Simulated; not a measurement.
# Li2O2 (P6₃/mmc, No. 194)

All values below come from r²SCAN (PAW).

Run with plane-wave cutoff 560 eV, 12×12×6 k mesh (along the axes of the cell as run), Fermi–Dirac smearing 0.01 eV, scalar-relativistic PAW data made under PBE.

Cell (relaxed at this level):

```cif
data_Li4O4
_chemical_formula_sum 'Li4 O4'
_space_group_name_H-M_alt 'P63/mmc'
_space_group_IT_number 194
_space_group_name_Hall '-P 6c 2c'
_cell_length_a 3.11175
_cell_length_b 3.11175
_cell_length_c 7.59518
_cell_angle_alpha 90.000
_cell_angle_beta 90.000
_cell_angle_gamma 120.000
loop_
_atom_site_label
_atom_site_type_symbol
_atom_site_symmetry_multiplicity
_atom_site_Wyckoff_symbol
_atom_site_fract_x
_atom_site_fract_y
_atom_site_fract_z
_atom_site_occupancy
Li1 Li 2 c 0.33333 0.66667 0.25000 1
Li2 Li 2 a 0.00000 0.00000 0.00000 1
O1 O 4 f 0.66667 0.33333 0.14941 1
```

band gap: 2.83 eV

Static lattice: no zero-point or thermal effects.

Computing time: around 24 core-seconds (rough).
